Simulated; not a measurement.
Start of a relaxation of monoclinic HfO2 with two Lu and one O vacancy, 48 sites, prepared with a machine-learned potential:

```
CELL_PARAMETERS angstrom
     10.32305     0.00000     0.00000
      0.00000    10.42402     0.00000
     -0.89830     0.00000     5.27654
ATOMIC_POSITIONS crystal
  Lu 0.13475 0.23119 0.70303
  Hf 0.13936 0.72730 0.70638
  Hf 0.62764 0.24232 0.72012
  Hf 0.63169 0.72457 0.71586
  Hf 0.35727 0.27308 0.28697
  Hf 0.36065 0.77067 0.29300
  Lu 0.86293 0.27344 0.27944
  Hf 0.86196 0.76781 0.30541
  Hf 0.35851 0.47997 0.79652
  Hf 0.35457 0.98077 0.78167
  Hf 0.86375 0.47839 0.79621
  Hf 0.87242 0.96846 0.81883
  Hf 0.14006 0.02310 0.20679
  Hf 0.13705 0.52208 0.20366
  Hf 0.62778 0.01176 0.16769
  Hf 0.63787 0.51933 0.21498
  O  0.03161 0.07677 0.85008
  O  0.03764 0.58418 0.84215
  O  0.52189 0.09297 0.84324
  O  0.53123 0.58629 0.85361
  O  0.47040 0.40700 0.14664
  O  0.46390 0.91035 0.14244
  O  0.96860 0.41990 0.14702
  O  0.96760 0.90563 0.16042
  O  0.46030 0.33722 0.64630
  O  0.46755 0.84091 0.64723
  O  0.95407 0.33429 0.65666
  O  0.96528 0.82550 0.66257
  O  0.03124 0.15276 0.34248
  O  0.03469 0.66511 0.34644
  O  0.57654 0.16212 0.36691
  O  0.53421 0.66554 0.35191
  O  0.23040 0.37553 0.98755
  O  0.22488 0.86972 0.97112
  O  0.72084 0.37805 0.97703
  O  0.72357 0.86432 0.97977
  O  0.28060 0.12606 0.02832
  O  0.27759 0.62912 0.02554
  O  0.76786 0.12208 0.98435
  O  0.77294 0.62705 0.03925
  O  0.28297 0.12000 0.51043
  O  0.27748 0.62352 0.52646
  O  0.77288 0.62957 0.53722
  O  0.22794 0.38209 0.47015
  O  0.22440 0.87762 0.47291
  O  0.71715 0.38287 0.48619
  O  0.73809 0.91021 0.47771
```

Calculation: PBE (plane waves to 420 eV, PAW). Spin–orbit coupling is left out. Its k-point mesh 2×2×4, Fermi–Dirac width 0.01 eV.

Held fixed: nothing of the cell; free forces relaxed under 0.03 eV/Å.

**Question.** What does it relax into, and how much energy is released?

**Answer.** The energy falls by 0.720 eV, and the end has space group P1.

```
CELL_PARAMETERS angstrom
     10.42134    -0.06203     0.02150
     -0.06263    10.50760    -0.02665
     -0.89586    -0.00809     5.29466
ATOMIC_POSITIONS crystal
  Lu 0.12679 0.23048 0.70381
  Hf 0.14099 0.72895 0.70756
  Hf 0.63362 0.24307 0.72462
  Hf 0.63040 0.72468 0.70781
  Hf 0.33651 0.28204 0.27884
  Hf 0.35977 0.77423 0.29269
  Lu 0.85405 0.26911 0.28658
  Hf 0.86166 0.76462 0.30338
  Hf 0.35796 0.47911 0.78806
  Hf 0.35630 0.98562 0.78817
  Hf 0.85995 0.47948 0.79612
  Hf 0.87059 0.96660 0.80864
  Hf 0.13669 0.02236 0.20827
  Hf 0.13047 0.52635 0.19970
  Hf 0.64085 0.00528 0.16881
  Hf 0.63402 0.51971 0.21441
  O  0.03248 0.07003 0.84376
  O  0.03430 0.58446 0.83675
  O  0.52273 0.10112 0.86573
  O  0.52761 0.58489 0.84779
  O  0.46640 0.39975 0.13317
  O  0.46461 0.92182 0.15695
  O  0.96225 0.42588 0.15400
  O  0.96375 0.90771 0.15428
  O  0.45876 0.33155 0.62064
  O  0.46742 0.84235 0.65385
  O  0.94427 0.32810 0.66745
  O  0.96812 0.82568 0.65759
  O  0.03151 0.15772 0.33368
  O  0.03545 0.66955 0.34424
  O  0.68684 0.14343 0.43302
  O  0.52922 0.66541 0.34777
  O  0.22179 0.38109 0.98084
  O  0.22745 0.87152 0.97618
  O  0.71707 0.37478 0.98428
  O  0.72303 0.86188 0.97901
  O  0.27467 0.13045 0.02542
  O  0.27645 0.63115 0.01934
  O  0.77136 0.11762 0.97228
  O  0.76858 0.62617 0.03082
  O  0.28308 0.12148 0.50863
  O  0.27616 0.62491 0.52145
  O  0.77134 0.62798 0.52977
  O  0.21988 0.38733 0.47041
  O  0.22429 0.87987 0.47677
  O  0.70843 0.39303 0.49521
  O  0.73467 0.88817 0.47809
```
